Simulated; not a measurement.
Surface: Si(100) 2x1 dimer surface, one row of 4 dimers, 5 layers, bottom layer H-capped and fixed, every top atom capped by H; cell 7.7 x 15.3 Å; two neighbouring H replaced by NH2; about 5 Å thick over the host's atoms, 24 atoms held; the lower dihydride is canted and the layers over it are shifted sideways by a few tenths of an Å, alike in all states. Level of theory: PBE-D3(BJ) (plane waves to 420 eV, PAW). Sampling: 2x1x1 k points. The slab states were run without spin polarisation. No Hubbard U. Slab thickness, cell and mesh are as stated and are not converged limits. No zero-point or entropy terms are included. Each state was relaxed from one prepared geometry.

One NH3 a cell is brought to the surface left by an earlier step (DMZ exchanges a ligand with a surface N-H group and alkane forms), after CH4 has left. Relaxed result near the molecule:

```
atom    x (Å)   y (Å)   z (Å)
------  -----  ------  ------
H(60)   8.849  12.165   9.007
H(61)   4.604  12.158   9.011
N(62)   4.852   8.163   9.237
H(64)   4.796   7.198   9.572
N(65)   8.564   8.229   9.229
H(66)   9.055   8.821   9.905
H(67)   8.606   7.272   9.590
Zn(a0)  6.302   9.132  10.000
C(a5)   6.955  10.828  10.722
H(a6)   8.013  10.786  11.019
H(a7)   6.850  11.649  10.001
H(a8)   6.370  11.103  11.613
N(b0)   6.583   7.606  11.752
H(b1)   7.358   7.849  12.371
H(b2)   5.729   7.645  12.312
H(b3)   6.709   6.632  11.467
```

Task: What is the adsorption energy against the free NH3 and the slab before, and how much of it is dispersion?

Result: -0.38 eV (negative: bound); the D3 term gives -0.12 eV of it. Its closest contacts to the rest of the cell: N(b0)...Zn(a0) 2.34 Å, H(b3)...H(67) 2.74 Å, H(b3)...H(64) 2.75 Å.

Here DMZ is dimethylzinc.
